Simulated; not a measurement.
## Short convergence ladders for LaRh2 (Fd-3m, 6 atoms in the cell)

```
LaRh2
1.0
    0.00000     3.80925     3.80925
    3.80925     0.00000     3.80925
    3.80925     3.80925     0.00000
La Rh
2 4
Direct
  0.75000   0.75000   0.75000
  0.50000   0.50000   0.50000
  0.12500   0.12500   0.62500
  0.12500   0.62500   0.12500
  0.12500   0.12500   0.12500
  0.62500   0.12500   0.12500
```

Base method: LDA (PW92), default PAW files made with PBE (plane waves).

Base settings: basis.ecutwfc = 30.9 Ry; kpoints.mp_grid.grid = 8 8 8; hamiltonian.xc = lda; hamiltonian.pseudopotentials = {kind: paw} (the program's default PAW files); scf.occupations.method = fermi_dirac; scf.occupations.width = 0.0073 Ry.

Core times come from one kind of shared machine, to one figure; runs under 30 s give none. They scatter with the machine's load: the 3 at 30.9 Ry in the cutoff ladder is such noise, not a cost of that cutoff.

**Zone-centre phonons against the cutoff**

In this ladder: phonons.method = dfpt.

The mesh stays at the base's, so the ladder's end is converged at best in this setting alone.

Frequencies are those of the unrelaxed cell, without the LO-TO term of polar crystals.

Only quantities that move along the ladder and can be compared are tabulated.

```tsv
basis.ecutwfc	highest zone-centre frequency (cm⁻¹)	lowest optical frequency (cm⁻¹)	core time / last (rough)
15.4 Ry	148.6	-123.8	0.8
18.4 Ry	245.7	imaginary	0.9
26.1 Ry	229.3	61.5	0.8
30.9 Ry	229.0	61.7	3
37.1 Ry	228.9	61.7	1
```

Coarsest basis.ecutwfc that holds the highest zone-centre frequency within 2 cm⁻¹ of the last step, with all finer ones: 26.1 Ry; the step before is off by 17 cm⁻¹.

Coarsest basis.ecutwfc that holds the lowest optical frequency within 5 cm⁻¹ of the last step, with all finer ones: 26.1 Ry; the step before still has imaginary modes.

**Zone-centre phonons against the mesh**

In this ladder: phonons.method = dfpt.

Frequencies are those of the unrelaxed cell, without the LO-TO term of polar crystals.

Only quantities that move along the ladder and can be compared are tabulated.

```csv
kpoints.mp_grid.grid,highest zone-centre frequency (cm⁻¹),lowest optical frequency (cm⁻¹),core time / last (rough)
2 2 2,216.3,78.7,0.2
4 4 4,229.6,48.8,0.2
5 5 5,228.6,49.0,1
7 7 7,229.0,64.4,1
```

Coarsest kpoints.mp_grid.grid that holds the highest zone-centre frequency within 2 cm⁻¹ of the last step, with all finer ones: 4 4 4, at about 0.2 of the last step's time; the step before is off by 13 cm⁻¹.

Coarsest kpoints.mp_grid.grid that holds the lowest optical frequency within 10 cm⁻¹: not settled: the last two steps still differ by 15 cm⁻¹, over half the tolerance, so the ladder does not show it.

On the base run: the starting cell comes from a database of computed structures (which also holds hypothetical and non-ambient phases and stackings), without a prior relaxation at this level. Its lattice was rescaled by up to half a per cent. Spin polarisation is off. In the base run, with a pressure of about -6 GPa the cell is away from its equilibrium volume at this level.

Keys are those of the program.
